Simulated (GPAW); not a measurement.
Equation of state of wurtzite BN (space group 186): energy against volume (GPAW, PBE)

```
CELL_PARAMETERS angstrom
      2.50466     0.00000     0.00000
     -1.25233     2.16910     0.00000
      0.00000     0.00000     4.14496
ATOMIC_POSITIONS crystal
  B  0.33333 0.66667 0.00000
  B  0.66667 0.33333 0.50000
  N  0.33333 0.66667 0.37500
  N  0.66667 0.33333 0.87500
```

Method: PBE, GPAW PAW datasets PBE (gpaw-data 1.0.1) (plane waves; GPAW 25.7.0). Settings: mode = pw; ecut = 1040 eV; xc = PBE; kpts = 15 15 8; mesh shift (steps) = 0 0 0; occupations.name = fermi-dirac; occupations.width = 0.01 eV; nbands = -4; convergence.density = 1e-05 e/electron; convergence.energy = 1e-05 eV/electron; convergence.bands = -2; symmetry.symmorphic = false; symmetry.tolerance = 0.0005; maxiter = 100. The cell above is the first row's. The rows scale it uniformly. In all rows fractional positions and the k mesh are held. E is the free energy at the stated smearing, counted from the lowest row.

```csv
V (Å^3/atom),E (meV/atom)
5.630,24.75
5.752,9.77
5.875,1.73
5.997,0.00
6.119,3.98
6.242,13.16
6.364,27.05
6.486,45.24
6.609,?
```

Q: Using the third-order Birch-Murnaghan form, a cubic in V^(-2/3), estimate the missing E at V = 6.609 from the other rows, showing the fit.

A: With u = V^(-2/3) - 0.301, the rows have u = 0.014981, 0.010497, 0.006134, 0.001954, -0.002086, -0.006026, -0.009808, -0.013471. Least squares gives E = 1.214 - 957.40·u + 170168·u² - 96868·u³. Residuals (row less fit): 0.014, -0.032, 0.008, 0.008, 0.028, -0.024, -0.015, 0.012; standard error 0.028 (degrees of freedom: 4). Its minimum lies at u = 0.002820, so V0 = (0.303820)^(-3/2) = 5.971. There d²E/du² = 338700 and d³E/du³ = -581200, so B0 = (4/9) × 5.971^(-7/3) × 338700 × 0.160218 = 373 GPa (the last factor turns the table's units into GPa), and B0' = 4 + (2/3) × 0.303820 × (-581200)/338700 = 3.7. The program's pressures in the fitted runs (not shown) pass through zero at V = 5.97, 0.04 % from this V0. At the withheld row, u = -0.017049, so E = 1.214 - 957.40 × (-0.017049) + 170168 × (-0.017049)² - 96868 × (-0.017049)³ = 67.479 meV/atom. The calculation gives 67.32 meV/atom, 0.159 meV/atom below the prediction (0.2 % of the range of E in the table). The row lies outside the fitted rows, so this is an extrapolation. From the scatter of the fitted rows alone, a prediction at this place has a standard error of 0.067 meV/atom, so the miss is 2.4 times that.

Carrying the step between the two nearest rows on in a straight line would have given 63.58, off by 3.74; series whose last step already gives the withheld value aren't shown. The scan was laid around a cell of about the measured size, scaled by a guess for this functional; axis ratios and inner coordinates come from that cell. This is a metastable polymorph. The runs keep the symmetry of the cell, so they don't test it for distortions. The shape of the cell and the inner coordinates aren't relaxed, so V0 and B0 belong to this uniform scaling; a relaxed crystal lies no higher in energy and is usually softer (forces reach 0.09 eV/Å in these rows). Cutoffs and mesh are single choices, not tested for convergence of this quantity. Series with a scatter that would blur these digits, or in which a gap closes, are not shown. Nor are scans whose minimum lies at an end fitted in this form.
